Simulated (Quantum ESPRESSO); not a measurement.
**Sensitivity of a calculation on In2Ag (I4/mcm, 6 atoms in the cell) to its settings**

In$_{2}$Ag is modelled in the tetragonal space group I4/mcm (No. 140), Pearson symbol tI12. Cell: a = 7.4992 Å, b = 7.4992 Å, c = 5.4912 Å, α = 90.00°, β = 90.00°, γ = 90.00°. In on 8h is surrounded by 2 Ag at 2.859 Å (bent). Ag on 4c is surrounded by 2 Ag at 2.746 Å and 4 In at 2.859 Å (octahedral). (Neighbours: up to the widest gap in distance over summed covalent radii, below 1.35, at either atom.)
(The calculation used a cell of 6 atoms; values per cell refer to that cell.)

Base run A: LDA (PZ), GBRV 1.5 ultrasoft (LDA) pseudopotentials (Quantum ESPRESSO), self-consistent single point.

Its settings: ecutwfc = 40 Ry; ecutrho = 320 Ry; occupations = smearing; smearing = marzari-vanderbilt; degauss = 0.019992 Ry; potentials = {In: in_lda_v1.4.uspp.F.UPF, Ag: ag_lda_v1.4.uspp.F.UPF}; K_POINTS = automatic 4 4 4 1 1 1; conv_thr = 1e-10 Ry; mixing_beta = 0.4.

The starting cell comes from a database of computed structures (which also holds hypothetical and non-ambient phases and stackings), without a prior relaxation at this level. It is a hypothetical arrangement: known AgIn2 has the CuAl2 structure, with Ag on 4a between squares of In, not on 4c within their plane. In the base run, with a pressure of about -7 GPa the cell is away from its equilibrium volume at this level.

ΔF is the free energy per atom less that of run A. A dash stands where there is no value to compare (another energy zero or no entropy term, no result, no spin, no clean gap, or a mesh too coarse for one). Total energies depend on the potentials, the functional and any Hubbard or dispersion term, so they are compared only between runs that share all of them.

Runs:
- B: ecutwfc: 40 Ry → 60 Ry; ecutrho: 320 Ry → 480 Ry
- C: K_POINTS: automatic 4 4 4 1 1 1 → automatic 8 8 8 1 1 1
- D: nosym: default → true
- E: pseudopotentials: {In: in_lda_v1.4.uspp.F.UPF, Ag: ag_lda_v1.4.uspp.F.UPF} → {In: in_pbe_v1.4.uspp.F.UPF, Ag: ag_pbe_v1.4.uspp.F.UPF}; input_dft: default → vdw-df2 [vdW-DF2]
- F: nbnd: default → 45
- G: conv_thr: 1e-10 Ry → 7.3e-07 Ry
- H: lattice scaled by 1.015
- I: mixing_beta: 0.4 → 0.5; mixing_mode: default → local-TF
- J: mixing_beta: 0.4 → 0.3

```json
[
 {"run": "A", "ΔF (meV/atom)": "0.00", "pressure (GPa)": "-7.21", "largest force (eV/Å)": "0.120", "k-points": "11"},
 {"run": "B", "ΔF (meV/atom)": "-58.6", "pressure (GPa)": "-6.87", "largest force (eV/Å)": "0.120", "k-points": "11"},
 {"run": "C", "ΔF (meV/atom)": "9.6", "pressure (GPa)": "-7.14", "largest force (eV/Å)": "0.058", "k-points": "56"},
 {"run": "D", "ΔF (meV/atom)": "0.00", "pressure (GPa)": "-7.21", "largest force (eV/Å)": "0.120", "k-points": "32"},
 {"run": "E", "ΔF (meV/atom)": "–", "pressure (GPa)": "4.50", "largest force (eV/Å)": "0.030", "k-points": "11"},
 {"run": "F", "ΔF (meV/atom)": "75.5", "pressure (GPa)": "-6.60", "largest force (eV/Å)": "0.050", "k-points": "11"},
 {"run": "G", "ΔF (meV/atom)": "0.00", "pressure (GPa)": "-7.19", "largest force (eV/Å)": "0.104", "k-points": "11"},
 {"run": "H", "ΔF (meV/atom)": "48.3", "pressure (GPa)": "-8.27", "largest force (eV/Å)": "0.125", "k-points": "11"},
 {"run": "I", "ΔF (meV/atom)": "0.00", "pressure (GPa)": "-7.21", "largest force (eV/Å)": "0.120", "k-points": "11"},
 {"run": "J", "ΔF (meV/atom)": "0.00", "pressure (GPa)": "-7.21", "largest force (eV/Å)": "0.120", "k-points": "11"}
]
```

Run F against A: The free energy goes up by 75.5 meV/atom, the pressure goes from -7.21 to -6.60 GPa and the largest force goes from 0.120 to 0.050 eV/Å. This is an artefact of too few bands: the cell's 90 electrons fill all 45, so no partly filled or empty states are left, which a metal needs.

Run C against A: The free energy rises by 9.6 meV/atom, the pressure stays near -7.14 GPa while the zz stress (positive for compression) goes from -7.55 to -6.53 GPa and the largest force goes from 0.120 to 0.058 eV/Å.

Run G against A: The free energy stays essentially unchanged (within 1 meV/atom), the pressure hardly changes (-7.21 to -7.19 GPa) and the largest force goes from 0.120 to 0.104 eV/Å.
